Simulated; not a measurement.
Worked example: self-consistent single point of BeBr2 (Ibam, 6 atoms in the cell) in the unnamed code.

Method of the run: LDA (PW92), default PAW files made with PBE (plane waves; the unnamed code).

```
BeBr2
1.0
   -2.78450     5.20250     2.77150
    2.78450    -5.20250     2.77150
    2.78450     5.20250    -2.77150
Br Be
4 2
Cartesian
  1.19288   1.19668   0.00000
  1.59162   4.00582   2.77150
  1.19288  -1.19668   2.77150
  1.59162   6.39918   0.00000
  0.00000   0.00000   1.38575
  0.00000   0.00000   4.15725
```

Reference input (self-consistent single point, DFT, LDA (PW92), plane waves, default PAW files made with PBE): basis.ecutwfc = 420 eV; kpoints.mp_grid.grid = 7 7 7; hamiltonian.xc = lda; hamiltonian.pseudopotentials = {kind: paw} (the program's default PAW files); scf.occupations.method = cold; scf.occupations.width = 0.272 eV. This run's input differs from it in these lines:

Unnamed-code input:
```diff
@@ -17,3 +17,4 @@
   mp_grid:
-    grid: [7, 7, 7]
+    grid: [6, 6, 6]
+    shift: [0.5, 0.5, 0.5]
 hamiltonian:
```

Output, abridged:

```
SCF iter   1: F=—  HF=-10957.761200 eV  |F-HF|=—  |Δ(HF+E_count)|=         —  Δρ=3.86e-3  dr2=1.41e-2  ethr=1.77e-3  ⟨swp⟩=8.8  Hψ=6278  notcnv=0
all-band conjugate gradients solve this SCF's bands
preconditioner: auto → Resta (q_TF=auto, 2.085 Å⁻¹)
SCF iter   2: F=—  HF=-10957.759917 eV  |F-HF|=—  |Δ(HF+E_count)|=   1.28e-3  S|Δr|=    0.00e0  Δρ=1.97e-3  dr2=3.87e-3  ethr=4.40e-5  ⟨swp⟩=2.2  Hψ=1925  notcnv=0
SCF iter   3: F=—  HF=-10957.759572 eV  |F-HF|=—  |Δ(HF+E_count)|=   3.46e-4  S|Δr|=    0.00e0  Δρ=4.81e-4  dr2=5.25e-4  ethr=1.21e-5  ⟨swp⟩=1.8  Hψ=1331  notcnv=0
SCF iter   4: F=—  HF=-10957.759512 eV  |F-HF|=—  |Δ(HF+E_count)|=   6.03e-5  S|Δr|=    0.00e0  Δρ=9.85e-5  dr2=3.11e-5  ethr=1.64e-6  ⟨swp⟩=2.7  Hψ=1452  notcnv=0
SCF iter   5: F=—  HF=-10957.759569 eV  |F-HF|=—  |Δ(HF+E_count)|=   5.74e-5  S|Δr|=    0.00e0  Δρ=1.84e-5  dr2=5.53e-7  ethr=9.73e-8  ⟨swp⟩=2.2  Hψ=1499  notcnv=0
SCF iter   6: F=-10957.759570 eV  HF=-10957.759570 eV  |F-HF|=2.31e-9  |Δ(HF+E_count)|=   7.21e-7  S|Δr|=    0.00e0  Δρ=4.87e-6  dr2=5.16e-8  ethr=3.13e-10  ⟨swp⟩=11.3  Hψ=5798  notcnv=0
SCF 1 converged in 6 iterations: F = -10957.759570 eV  dr2 = 5.16e-8
Stability not checked (fill_not_monotonic)
Free energy (F): -10957.759570 eV
Internal energy: -10957.759570 eV  (E = F + TS)
E sigma→0 (E₀):  -10957.759570 eV
Fermi energy:    3.690218 eV
--- Forces (eV/Å), atoms counted from 1 ---
  atom   1  Br    -0.13434972    -0.12858852    -0.00000000
  atom   2  Br     0.13434972     0.12858852    -0.00000000
  atom   3  Br    -0.13434972     0.12858852    -0.00000000
  atom   4  Br     0.13434972    -0.12858852    -0.00000000
  atom   5  Be     0.00000000     0.00000000     0.00000000
  atom   6  Be     0.00000000     0.00000000     0.00000000
--- Stress (GPa, compression-positive) ---
       -1.245112       0.000000       0.000000
        0.000000      -1.303581       0.000000
        0.000000       0.000000      -1.774078
  P = ⅓ Tr σ = -1.4409 GPa (-14.409 kbar)
  The stress holds the Pulay correction. Without it, at fixed plane waves, as pw.x and ABINIT print it: P = -1.4656 GPa
```

The run converged in 6 iterations. Against the reference run the free energy stays essentially unchanged (within 1 meV/atom), the pressure stays at -1.44 GPa, the largest force stays at 0.186 eV/Å and the gap on the mesh goes from 4.947 to 5.069 eV.

The starting cell comes from a database of published, mostly measured structures (it also holds non-ambient and calculated ones), without a prior relaxation at this level. The unnamed code's pressure includes its estimate of the finite-basis (Pulay) stress. Another mesh or the band path of this cell gives a smaller gap, so this value is not converged in the mesh.
